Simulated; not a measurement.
Worked energetics: C(100)-2x1:H with two bare dimers

System: C(100)-2x1:H with two bare dimers, 6 layers in a 10.1 x 7.5 Å surface cell, sampled on 1x2x1. Computed with PBE-D3(BJ) (plane waves to 420 eV, PAW). The slab states were run without spin polarisation. Energies are electronic; tops by NEB or saddle search, between relaxed ends that need not be the lowest states, on an unconverged cell and mesh. A partial Hessian shows a single imaginary mode at the top, within the atoms moved.

Elementary step: H2 dissociates at its H-H bond, H on C and H on C (intradimer).

The adsorption energy of H2 at the start, against the free H2 and the surface before it arrives, is -0.08 eV.

Total energies of the cell in eV (only differences have meaning):

```
state               energy (eV)
------------------  -----------
start                -18407.221
top of the barrier   -18405.748
end                  -18411.174
```

### Question
Work out the barrier, the reaction energy, the back barrier, whether reaction or desorption wins, the rate at 523 K and the temperature at which it reaches one per second, for an assumed prefactor of 1e13 per second.

### Answer
Barrier = -18405.748 - (-18407.221) = 1.47 eV. Reaction energy = -18411.174 - (-18407.221) = -3.95 eV. Back barrier = -18405.748 - (-18411.174) = 5.43 eV.
Against the free H2 and the slab the top lies at adsorption energy + barrier = -0.08 + 1.47 = +1.39 eV, above the separated reactants, so on energy alone an adsorbed molecule leaves more readily than it reacts.
With an assumed prefactor of 1e13 per second, the rate at 523 K (kT = 0.0451 eV) is 1e13 x exp(-1.47 / 0.0451) = about 10^-1.2 per second, and it reaches one per second at T = 1.47 / (8.617e-5 x ln 1e13) = about 570 K. This rate is for a molecule that stays adsorbed; most leave first. Two hydrogen atoms move in this step, so tunnelling, left out here, makes it faster, above all at low temperature. Zero-point energy is left out too; here it raises the barrier slightly, since the modes at the top make up for the lost H-H stretch.
